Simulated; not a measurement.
Defect migration in diamond: interstitial C, charge state +2. The step: several atoms move together, C the farthest; the atom moves 1.32 Å along (0.25, -0.11, 0.25) of the unit cell; the moving atom starts with neighbours C at 1.29, 2 C at 1.41, 2 C at 2.18 Å and ends with C at 1.29, 2 C at 1.41, 2 C at 2.18 Å. DFT values are from the program (plane-wave PAW, 420 eV unless said) in a cell of 64 host sites, spin-restricted, static, with no finite-size correction. The host's phase is taken as given; its stability against other phases was not computed. The charge state is imposed; whether it is stable for some Fermi level was not computed. Sites that were not tried may lie lower. For the PBE band: the saddle point's order was not checked, and it lies on a symmetry element of the cell, where a band can be held.

| Level | Forward barrier (eV) | Cost of the band or of the saddle's single point |
|---|---|---|
| CHGNet universal potential (has no charge state), its own band | 0.12 | - |
| PBE, a 2×2×2 k-point mesh shifted by half a step, band relaxed | 1.51 | around 50 core-minutes (rough) |
| PBE, a 3×3×3 k-point mesh shifted by half a step, same geometries | 1.49 | very roughly 80 core-seconds |
| r2SCAN at 500 eV, a 2×2×2 k-point mesh shifted by half a step, same geometries | 1.56 | roughly 60 core-seconds |

The program is an electronic-structure code.
